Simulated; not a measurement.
Start of a relaxation of a free triangular strip chain of Y atoms:

```
CELL_PARAMETERS angstrom
     14.00000     0.00000     0.00000
      0.00000    11.00000     0.00000
      0.00000     0.00000     3.34800
ATOMIC_POSITIONS crystal
  Y  0.40036 0.50000 0.00000
  Y  0.59964 0.50000 0.50000
```
Starting moments (μB, in the order of the record's atoms Y Y): 1.0 1.0.

The numbers are results of PBE (plane waves to 420 eV, PAW), not measurements. Mesh 1×1×90. Collinear spin, started with parallel moments. Isolated but for its images some 11 Å away. A hypothetical model. Fermi–Dirac width 0.02 eV. Atoms and the period are free.

### Question
What does it relax into, and how much energy is released?

### Answer
The free energy falls by 0.012 eV a period.

```
CELL_PARAMETERS angstrom
     14.00000     0.00000     0.00000
      0.00000    11.00000     0.00000
      0.00000     0.00000     3.42761
ATOMIC_POSITIONS crystal
  Y  0.40222 0.50000 0.00000
  Y  0.59778 0.50000 0.50000
```
